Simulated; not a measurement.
Base system: InSb in the zinc blende structure (space group F-43m, No. 216; a = 6.5559 Å).

Structures relaxed with r2SCAN (PAW, scalar-relativistic without spin-orbit coupling).

Base:

Simulated powder pattern, Cu Kα1, λ = 1.54056 Å (kinematic, ideal powder, no thermal factors, no anomalous dispersion; the 10 strongest lines at most, above 2 %, up to 2θ = 90°):

| 2θ (°) | I/Imax (%) | hkl |
|---|---|---|
| 23.48 | 100 | (111) |
| 38.82 | 80 | (220) |
| 45.87 | 49 | (311) |
| 56.07 | 13 | (400) |
| 61.61 | 20 | (331) |
| 70.28 | 27 | (422) |
| 75.25 | 15 | (511) |
| 83.31 | 8.4 | (440) |
| 88.07 | 15 | (531) |

One thing is altered: a fraction x = 0.25 of the Sb sites is given to As, ordered in a cell of 8 atoms (starting symmetry Amm2) and fully relaxed.

Starting cell:

```
CELL_PARAMETERS angstrom
      0.00000    -3.22499    -3.22499
     -6.44997     3.22499    -3.22499
      6.44997     3.22499    -3.22499
ATOMIC_POSITIONS crystal
  Sb 0.50000 0.62500 0.37500
  Sb 0.00000 0.62500 0.87500
  As 0.00000 0.12500 0.37500
  Sb 0.50000 0.12500 0.87500
  In 0.00000 0.00000 0.00000
  In 0.50000 0.00000 0.50000
  In 0.50000 0.50000 0.00000
  In 0.00000 0.50000 0.50000
```

Predict the new powder pattern.


Simulated powder pattern, Cu Kα1, λ = 1.54056 Å (kinematic, ideal powder, no thermal factors, no anomalous dispersion; the 10 strongest lines at most, above 2 %, up to 2θ = 90°):

| 2θ (°) | I/Imax (%) | hkl |
|---|---|---|
| 23.88 | 100 | (102) |
| 39.50 | 79 | (200) |
| 46.69 | 48 | (222) |
| 57.09 | 13 | (240) |
| 62.77 | 19 | (302) |
| 71.64 | 26 | (324) |
| 76.75 | 14 | (342) |
| 85.04 | 6.7 | (400) |
| 89.95 | 14 | (422) |

The indices refer to each structure's own conventional cell; one index is shown for lines that coincide. The base's (440) line splits slightly in the new cell, and its weaker part falls below the 2 % cut and is not listed, so most of the drop from 8.4 to 6.7 % is no real loss of intensity. The space group is now Amm2 (No. 38).

Each cell is one ordered arrangement of few atoms, which overstates ordering effects compared with a random alloy. No phonon test of stability was made. All final runs are without spin polarisation.
